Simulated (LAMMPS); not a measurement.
MD of KBr (rock salt) at zero pressure, 1000 atoms, as a crystal; each row is its own run. Real KBr is molten at 1050 and 1200 K: those two rows are of a crystal that stayed solid in a short run.

Method: classical MD, rigid Lennard-Jones ions of Joung and Cheatham, J. Phys. Chem. B 112, 9020 (2008), set for SPC/E water, PPPM sums, 10 Å cutoff with tail terms (LAMMPS).

| T (K) | volume (Å³/atom) |
|---|---|
| 200 | 36.452 |
| 300 | 36.885 |
| 450 | 37.564 |
| 750 | 39.183 |
| 900 | 40.159 |
| 1050 | 41.289 |
| 1200 | 42.629 |

Question: Fit a straight line, y = a + b x, to these rows (x is the first column, y the second) and predict the run at x = 600.

Answer: Least squares gives a = 34.992 and b = 0.006024. At x = 600 the fit predicts 38.607 Å³/atom. The run itself gave 38.333 ± 0.009 Å³/atom, so the fit is 0.71 % high.

Caution: the potential ionic pair potential joung2008 is fitted for ions in water and for crystals near room temperature.
